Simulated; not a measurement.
Start of a relaxation of (Ge)3/(CuCl)1 zinc blende (110) superlattice on Ge (the substrate's cell is 0.3 % off cubic on its mesh, so the two in-plane strains differ):

```xyz
8
Lattice="4.0776 0.0000 0.0000 0.0000 5.7506 0.0000 0.0000 0.0000 7.9567" Properties=species:S:1:pos:R:3 pbc="T T T"
Ge     0.0000     0.0000     0.0000
Ge     2.0388     1.4377     0.0000
Ge     2.0388     2.8753     2.0388
Ge     0.0000     4.3130     2.0388
Ge     0.0000     0.0000     4.0776
Ge     2.0388     1.4377     4.0776
Cu     2.0388     2.8753     6.0172
Cl     0.0000     4.3130     6.0172
```

Computed with PBE (plane waves to 420 eV, PAW). No spin–orbit coupling. Its k-point mesh 8×6×4, Fermi–Dirac width 0.01 eV.

Held fixed: cell quantities a, b, angles; free forces relaxed under 0.02 eV/Å.

Problem. What does it relax into, and how much energy is released?

Solution. The energy falls by 0.626 eV, and the end has space group Pmm2, which the start had and the run cannot lower.

```xyz
8
Lattice="4.0776 0.0000 0.0000 0.0000 5.7506 0.0000 0.0000 0.0000 8.2124" Properties=species:S:1:pos:R:3 pbc="T T T"
Ge     0.0000     0.1174     0.3058
Ge     2.0388     1.4784    -0.1326
Ge     2.0388     2.6609     2.1043
Ge     0.0000     4.1398     2.1043
Ge     0.0000     0.1174     3.9028
Ge     2.0388     1.4784     4.3412
Cu     2.0388     2.9208     6.2106
Cl     0.0000     4.3388     6.2106
```
